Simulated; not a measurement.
An H-capped GaSb nanowire along [111], 14 atoms a period besides the caps, relaxed period 10.777 Å, atoms relaxed at each strain.

```tsv
strain	energy (meV a period)	axial force (nN)
-0.015	+7.7	-0.17
+0.015	+9.0	+0.16
```

Computed with PBE (plane waves to 420 eV, PAW). Mesh 1×1×4. No spin polarisation. Periodic along z alone, with about 11 Å of vacuum beside it. An idealised model, cut from the bulk lattice. Only distortions within the start's symmetry and period were free. Values not marked SOC lack spin–orbit coupling. Buckling under compression is shut out by symmetry and the short period. Energies are free energies at a Fermi–Dirac width of 0.02 eV, from the unstrained cell.

Largest distance between nuclei across the axis 8.1 Å.

Problem. Work out the axial stiffness dF/dε in two ways, and what it means for a modulus.

Solution. From the forces: (+0.16 − (-0.17))/0.030 = 11.0 nN. From the energies: (E₊ + E₋)/(ε² c) = 0.0167 eV/(0.015² × 10.777 Å) = 6.89 eV/Å = 11.0 nN. The two agree to within 1 %. A modulus needs an area, which is a convention at this size: a disc as wide as the nuclei (8.1 Å) gives 21 GPa, one 2.5 Å wider 12 GPa.
